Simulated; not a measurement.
**Converging the k-point mesh at a smearing width of 0.05 eV: GaSb (R3m, 2 atoms in the cell)**

```
GaSb
1.0
    0.00000     3.06525     3.06525
    3.06525     0.00000     3.06525
    3.06525     3.06525     0.00000
Ga Sb
1 1
Direct
  0.00471   0.00471   0.00471
  0.25000   0.25000   0.25000
```

Level of theory: PBEsol, default PAW files made with PBE (plane waves).

Base settings: basis.ecutwfc = 30.9 Ry; kpoints.mp_grid.grid = 7 7 7; hamiltonian.xc = pbesol; hamiltonian.pseudopotentials = {kind: paw} (the program's default PAW files); scf.occupations.method = fermi_dirac; scf.occupations.width = 0.0015 Ry.

In this ladder: scf.occupations.width = 0.0037 Ry.

The second cell is the first with its lattice scaled by 0.98.

Only quantities that move along the ladder and can be compared are tabulated.

The count of work is k-points × plane waves × bands × iterations; it is no time. 

The starting cell has typed, rounded lattice constants, without a prior relaxation at this level. Its lattice was rescaled by up to half a per cent. One atom was moved a little off its site on purpose. The program's pressure includes its estimate of the finite-basis (Pulay) stress. The run gives no clean gap (levels at the Fermi energy touch, overlap or are partly filled at this smearing), which alone does not show that the compound is a metal.

Steps (kpoints.mp_grid.grid): 3 3 3; 4 4 4; 5 5 5; 6 6 6; 7 7 7; 8 8 8; 10 10 10; 15 15 15; 18 18 18; 22 22 22.

**Question.** What is the coarsest kpoints.mp_grid.grid that holds the pressure within 1 GPa of the last step, with all finer ones?

**Answer.** 4 4 4, at 0.015 of the last step's count of work; the step before is off by 2.3 GPa.

**Question.** What is the coarsest kpoints.mp_grid.grid that holds the free energy within 5 meV/atom of the last step, with all finer ones?

**Answer.** 8 8 8, at 0.063 of the last step's count of work; the step before is off by 7.6 meV/atom.

**Question.** What is the coarsest kpoints.mp_grid.grid that holds the forces within 0.02 eV/Å of the last step, with all finer ones?

**Answer.** 5 5 5, at 0.019 of the last step's count of work; the step before is off by 0.038 eV/Å.

```csv
kpoints.mp_grid.grid,free energy less the last step's (meV/atom),energy of the compressed cell less the first (meV/atom),pressure (GPa),largest difference of a force vector from the last step's (eV/Å),count of work / last
3 3 3,302.75,31.46,1.83,0.088,0.0068
4 4 4,99.25,18.17,0.31,0.038,0.015
5 5 5,37.92,14.40,-0.16,0.018,0.019
6 6 6,16.20,13.25,-0.32,0.010,0.042
7 7 7,7.56,12.87,-0.38,0.006,0.043
8 8 8,3.79,12.76,-0.40,0.004,0.063
10 10 10,1.10,12.77,-0.42,0.002,0.11
15 15 15,0.08,12.80,-0.42,0.000,0.34
18 18 18,0.02,12.80,-0.42,0.000,0.57
22 22 22,0.00,12.80,-0.43,0.000,1.0
```

The energy difference between the two cells stays within 1 meV/atom of the last step's from 6 6 6 on, the total only from 15 15 15 on: much of the error is common to both cells and cancels.

Keys are those of the program.
